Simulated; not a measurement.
Start of a relaxation of fcc Ir (0 0 1) on zinc-blende ZnSe (0 0 1) (film strained to the substrate, started from cuts of the bulks and a machine-learned relaxation; slabs Se5Zn6 and Ir12, which can lie off the formulas), prepared with a machine-learned potential:

```yaml
crystal:
  lattice:
    - [4.05491, 0.00000, -0.03005]
    - [0.00000, 4.05491, 0.06496]
    - [-1.58148, -0.86018, 26.87581]
  atoms:
    - { symbol: Se, position: [0.01253, 0.55899, 0.07749] }
    - { symbol: Se, position: [0.09854, 0.59168, 0.28872] }
    - { symbol: Se, position: [0.55653, 0.07453, 0.18157] }
    - { symbol: Se, position: [0.20110, 0.56080, 0.50508] }
    - { symbol: Se, position: [0.64337, 0.09547, 0.39722] }
    - { symbol: Zn, position: [0.03402, 0.06504, 0.12887] }
    - { symbol: Zn, position: [0.48793, 0.56525, 0.02204] }
    - { symbol: Zn, position: [0.11903, 0.09695, 0.34245] }
    - { symbol: Zn, position: [0.57617, 0.58142, 0.23557] }
    - { symbol: Zn, position: [0.31324, 0.05335, 0.56325] }
    - { symbol: Zn, position: [0.67013, 0.59711, 0.45166] }
    - { symbol: Ir, position: [0.37788, 0.04678, 0.69360] }
    - { symbol: Ir, position: [0.86938, 0.49545, 0.69141] }
    - { symbol: Ir, position: [0.84514, 0.99150, 0.62762] }
    - { symbol: Ir, position: [0.34018, 0.53844, 0.62712] }
    - { symbol: Ir, position: [0.45224, 0.04630, 0.82738] }
    - { symbol: Ir, position: [0.91544, 0.52446, 0.82668] }
    - { symbol: Ir, position: [0.91421, 0.01152, 0.76020] }
    - { symbol: Ir, position: [0.39204, 0.54943, 0.75990] }
    - { symbol: Ir, position: [0.51605, 0.05533, 0.95939] }
    - { symbol: Ir, position: [0.97257, 0.54774, 0.95946] }
    - { symbol: Ir, position: [0.98998, 0.04062, 0.89555] }
    - { symbol: Ir, position: [0.44073, 0.55029, 0.89306] }
```

The numbers are results of PBE (plane waves to 420 eV, PAW), not measurements. Scalar-relativistic, without spin–orbit coupling; the runs are not spin-polarised. Its k-point mesh 8×8×1, Fermi–Dirac width 0.05 eV.

Held fixed: cell quantities a, b, gamma; free forces relaxed under 0.04 eV/Å.

### Question
What does it relax into, and how much energy is released?

### Answer
The energy falls by 0.538 eV, and the end has space group P1.

```yaml
crystal:
  lattice:
    - [4.05473, 0.00037, -0.04844]
    - [0.00031, 4.05426, 0.09717]
    - [-1.70074, -0.65247, 27.23534]
  atoms:
    - { symbol: Se, position: [0.03625, 0.55465, 0.08148] }
    - { symbol: Se, position: [0.13980, 0.55525, 0.29193] }
    - { symbol: Se, position: [0.58744, 0.05521, 0.18665] }
    - { symbol: Se, position: [0.24568, 0.55323, 0.50251] }
    - { symbol: Se, position: [0.69248, 0.05495, 0.39725] }
    - { symbol: Zn, position: [0.06109, 0.05480, 0.13382] }
    - { symbol: Zn, position: [0.50867, 0.55338, 0.02599] }
    - { symbol: Zn, position: [0.16602, 0.05528, 0.34459] }
    - { symbol: Zn, position: [0.61345, 0.55535, 0.23926] }
    - { symbol: Zn, position: [0.27383, 0.05287, 0.55797] }
    - { symbol: Zn, position: [0.71925, 0.55489, 0.45011] }
    - { symbol: Ir, position: [0.33956, 0.05359, 0.68869] }
    - { symbol: Ir, position: [0.83913, 0.55243, 0.68803] }
    - { symbol: Ir, position: [0.80693, 0.05267, 0.62441] }
    - { symbol: Ir, position: [0.30657, 0.55260, 0.62302] }
    - { symbol: Ir, position: [0.40872, 0.05338, 0.82635] }
    - { symbol: Ir, position: [0.90831, 0.55327, 0.82669] }
    - { symbol: Ir, position: [0.87427, 0.05290, 0.75747] }
    - { symbol: Ir, position: [0.37396, 0.55393, 0.75742] }
    - { symbol: Ir, position: [0.47489, 0.05326, 0.95955] }
    - { symbol: Ir, position: [0.97608, 0.55348, 0.96098] }
    - { symbol: Ir, position: [0.94356, 0.05352, 0.89606] }
    - { symbol: Ir, position: [0.44251, 0.55356, 0.89510] }
```
